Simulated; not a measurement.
## A self-consistent single point of MnRh (P4mm, 2 atoms in the cell) with the unnamed code

Computed with PBEsol, default PAW files made with PBE (plane waves; the unnamed code).

The input file:

Unnamed-code input:
```yaml
crystal:
  lattice:
    - [3.03657200, 0.00000000, 0.00000000]
    - [0.00000000, 3.03657200, 0.00000000]
    - [0.00000000, 0.00000000, 3.03657200]
  atoms:
    - { symbol: Mn, position: [0.00000000, 0.00000000, 0.01646600], spin: 4.0 }
    - { symbol: Rh, position: [0.50000000, 0.50000000, 0.50000000], spin: 1.0 }
basis:
  ecutwfc: 30.9 Ry
kpoints:
  mp_grid: { grid: [9, 9, 9] }
hamiltonian:
  xc: pbesol
  pseudopotentials: { kind: paw }
magnetization:
  spin_polarized: true
scf:
  occupations: { method: gaussian, width: 0.0073 Ry }
output:
  forces: true
  eigenvalues: true
  stress: true
```

Output (repeated stretches shortened):

```
WARN dft: RAYON_NUM_THREADS=1 ignored (pool sized by the plan → 1); use --threads N
Pseudopotentials: kind: paw
Pseudopotential: Mn, paw, valence charge 15
Pseudopotential: Rh, paw, valence charge 17
Crystal: 2 atoms, lattice volume = 28.000 Å³
Basis set: ecut = 420.4159175005146 eV, 515 PW (Γ), exchange–correlation on 48×48×48 points (8 copies of the dense FFT grid, shifted against one another)
Bands: 23, of which v1, the nominal top of the filled ones, is band 16 counted from 1 (15 counted from 0)
Symmetry: 8 space group operations
Space group: P4mm (ITA 99), of the structure as read, at distance tolerance 3.0e-5 Å
Magnetic group: BNS 99.163 (UNI 823), of the structure as read, at distance tolerance 3.0e-5 Å
k-points: 75 of 729 (time reversal used)
PAW frozen core: Mn, regenerated for the run's functional, and the local potential with it
PAW frozen core: Rh, regenerated for the run's functional, and the local potential with it
Initial density: superposition of atomic densities (chi_scale 0.1, normalization cell)
Starting moments: Σ|m| = 5 μB on 2 of 2 sites
Initial wavefunctions: pseudopotential atomic-orbital guess
Eigensolver: davidson
Functional: x = pbesol(κ = 0.804, μ = 0.12345679012345678), c = pbesol(β = 0.046)
SCF iter   1: F=—  HF=-10208.528622 eV  |F-HF|=—  |Δ(HF+E_count)|=         —  Δρ=7.32e-2 (↑7.32e-2 ↓4.79e-2)  dr2=3.04e0  dr2_m=3.25e-1  M=3.971 μB ∫|m|=3.987 μB  β_m=0.30  ethr=3.10e-3  ⟨swp⟩=4.6  Hψ=12792  notcnv=0
Mixer restart at iter 1: flushing history
all-band conjugate gradients solve this SCF's bands
preconditioner: auto → none
SCF iter   2: F=—  HF=-10207.693265 eV  |F-HF|=—  |Δ(HF+E_count)|=   8.35e-1  Δρ=4.22e-2 (↑4.22e-2 ↓3.06e-2)  dr2=1.16e0  dr2_m=1.21e-1  M=3.985 μB ∫|m|=4.012 μB  β_m=0.49  ethr=3.10e-3  ⟨swp⟩=2.2  Hψ=5665  notcnv=0  defer=211
SCF iter   3: F=—  HF=-10207.614852 eV  |F-HF|=—  |Δ(HF+E_count)|=   7.84e-2  Δρ=2.02e-2 (↑2.02e-2 ↓1.64e-2)  dr2=3.62e-1  dr2_m=7.36e-3  M=4.042 μB ∫|m|=4.077 μB  β_m=0.40  ethr=3.10e-3  ⟨swp⟩=2.4  Hψ=5657  notcnv=0  defer=211
SCF iter   4: F=—  HF=-10207.544522 eV  |F-HF|=—  |Δ(HF+E_count)|=   7.03e-2  Δρ=9.02e-3 (↑9.02e-3 ↓6.09e-3)  dr2=1.69e-2  dr2_m=7.02e-3  M=4.063 μB ∫|m|=4.100 μB  β_m=0.50  ethr=1.13e-3  ⟨swp⟩=2.3  Hψ=5681  notcnv=0  defer=206
SCF iter   5: F=—  HF=-10207.588195 eV  |F-HF|=—  |Δ(HF+E_count)|=   4.37e-2  Δρ=3.65e-3 (↑3.65e-3 ↓1.88e-3)  dr2=4.00e-3  dr2_m=9.52e-4  M=4.074 μB ∫|m|=4.115 μB  β_m=0.75  ethr=5.28e-5  ⟨swp⟩=2.0  Hψ=6238  notcnv=0  defer=206
SCF iter   6: F=—  HF=-10207.597794 eV  |F-HF|=—  |Δ(HF+E_count)|=   9.60e-3  Δρ=1.45e-3 (↑1.45e-3 ↓8.58e-4)  dr2=1.06e-3  dr2_m=9.51e-5  M=4.076 μB ∫|m|=4.121 μB  β_m=0.82  ethr=1.25e-5  ⟨swp⟩=2.0  Hψ=4985  notcnv=0  defer=206
SCF iter   7: F=—  HF=-10207.598401 eV  |F-HF|=—  |Δ(HF+E_count)|=   6.06e-4  Δρ=3.99e-4 (↑2.33e-4 ↓3.99e-4)  dr2=5.08e-5  dr2_m=1.75e-5  M=4.075 μB ∫|m|=4.121 μB  β_m=0.87  ethr=3.31e-6  ⟨swp⟩=2.1  Hψ=4643  notcnv=0  defer=206
SCF iter   8: F=—  HF=-10207.598422 eV  |F-HF|=—  |Δ(HF+E_count)|=   2.12e-5  Δρ=1.39e-4 (↑1.39e-4 ↓1.06e-4)  dr2=9.42e-6  dr2_m=2.04e-6  M=4.075 μB ∫|m|=4.121 μB  β_m=0.84  ethr=1.59e-7  ⟨swp⟩=2.0  Hψ=4682  notcnv=0  defer=206
SCF iter   9: F=—  HF=-10207.598419 eV  |F-HF|=—  |Δ(HF+E_count)|=   2.59e-6  Δρ=4.43e-5 (↑4.43e-5 ↓3.12e-5)  dr2=2.02e-6  dr2_m=3.55e-8  M=4.075 μB ∫|m|=4.121 μB  β_m=0.77  ethr=2.94e-8  ⟨swp⟩=2.0  Hψ=4620  notcnv=0  defer=206
SCF iter  10: F=—  HF=-10207.598419 eV  |F-HF|=—  |Δ(HF+E_count)|=   7.62e-8  Δρ=8.04e-6 (↑7.72e-6 ↓8.04e-6)  dr2=9.72e-8  dr2_m=4.73e-10  M=4.075 μB ∫|m|=4.121 μB  β_m=0.88  ethr=6.32e-9  ⟨swp⟩=2.2  Hψ=4471  notcnv=0  defer=206
SCF iter  11: F=-10207.598419 eV  HF=-10207.598419 eV  |F-HF|=3.98e-9  |Δ(HF+E_count)|=   7.86e-9  Δρ=1.99e-6 (↑1.42e-6 ↓1.99e-6)  dr2=4.32e-9  dr2_m=3.72e-11  M=4.075 μB ∫|m|=4.121 μB  ethr=3.04e-10  ⟨swp⟩=5.7  Hψ=12531  notcnv=0
SCF 1 converged in 11 iterations: F = -10207.598419 eV  dr2 = 4.32e-9
SCF converged after 11 iterations
Magnetization: 4.0749 μB (18.0374 up, 13.9626 down)
Absolute magnetization: 4.1199 μB (∫|ρ↑−ρ↓|, with the PAW one-centre terms)
Spin contamination: 0.1104 ħ² per cell (⟨S²⟩ above its minimum at these occupations)
Per-site moments (μB) at R_I (Å): [(3.4306331363770153, 1.072995517137107), (0.5168258494719077, 1.072995517137107)]
Free energy (F): -10207.598419 eV
Harris-Foulkes:  -10207.598419 eV  (|F-HF|=3.98e-9)
Internal energy: -10207.587968 eV  (E = F + TS)
E sigma→0 (E₀):  -10207.593194 eV
Entropy (-TS):   -0.010451 eV (-5.225 meV/atom)
Fermi energy:    18.359994 eV
--- Per-component energies (eV) ---
  E_band       = -331.617145
  E_kinetic    = 874.019231
  E_local      = -3444.846298  (includes V_loc(G=0)·N_el)
  E_nonlocal   = 603.802452
  E_hartree    = 1314.218754
  E_xc         = -332.229635
  E_vxc        = -421.372109  (∫ρ·V_xc dr)
  E_paw        = -4796.110863  (= ΣΔE_a)
  E_vpaw       = -571.658397  (= ΣTr[D̂ρ^β])
  E_aug_tail   = 0.000809  (compensation charges beyond the density's cutoff)
  E_ewald      = -4426.888268
  E_core_change = 0.445850  (= ΣΔE_core)
  E_smearing   = -0.010451  (= −TS)
  E_closure    = -0.000000  (closes the sum)
  Σ components = -10207.598419   (vs F -10207.598419, Δ=0.00e0)
--- Forces (eV/Å), atoms counted from 1 ---
  atom   1  Mn    -0.00000000     0.00000000    -0.28337531
  atom   2  Rh     0.00000000     0.00000000     0.28338603
  max |Σ_I F_I| component: 1.07e-5 eV/Å
--- Stress (GPa, compression-positive) ---
       -8.818378       0.000000      -0.000000
        0.000000      -8.818378       0.000000
       -0.000000       0.000000      -8.978404
  P = ⅓ Tr σ = -8.8717 GPa (-88.717 kbar)
  The stress holds the Pulay correction. Without it, at fixed plane waves, as pw.x and ABINIT print it: P = -8.9416 GPa
--- Band table (eV; the first three rows and the last of 150) ---
  k-point 0 ↑: bands = ["-62.2690", "-60.0676", "-31.1080", "-31.1077", "-31.1077", "-27.9319", "-27.9319", "-27.9307", "10.3923", "13.0532", "13.0644", "15.6899", "15.7019", "15.7019", "17.2540", "17.2708", "18.6377", "18.6377", "18.6520", [...]
  k-point 1 ↑: bands = ["-62.2683", "-60.0670", "-31.1127", "-31.1063", "-31.1063", "-27.9451", "-27.9321", "-27.9321", "10.6316", "13.1632", "13.2052", "15.7002", "15.7002", "15.7670", "17.1322", "17.3086", "18.3562", "18.3562", "18.5570", [...]
  k-point 2 ↑: bands = ["-62.2667", "-60.0655", "-31.1244", "-31.1030", "-31.1030", "-27.9815", "-27.9325", "-27.9325", "11.3110", "13.4835", "13.5668", "15.7170", "15.7170", "15.9898", "16.7380", "17.4616", "17.7106", "17.7106", "18.2890", [...]
  k-point 74 ↓: bands = ["-59.6179", "-58.4920", "-27.6376", "-27.6121", "-27.6023", "-27.4391", "-27.4327", "-27.4054", "14.5900", "14.6970", "14.6995", "17.3602", "17.3618", "17.4115", "18.8870", "18.8870", "20.9305", "20.9309", "25.7394", [...]
```

The run converged in 11 iterations.

The starting cell comes from a database of computed structures (which also holds hypothetical and non-ambient phases and stackings), without a prior relaxation at this level. Its lattice was rescaled by up to half a per cent. One atom was moved a little off its site on purpose. The magnetic order is the one reached from the typed start; others were not searched systematically. With a pressure of about -9 GPa the cell is away from its equilibrium volume at this level. The unnamed code's pressure includes its estimate of the finite-basis (Pulay) stress.
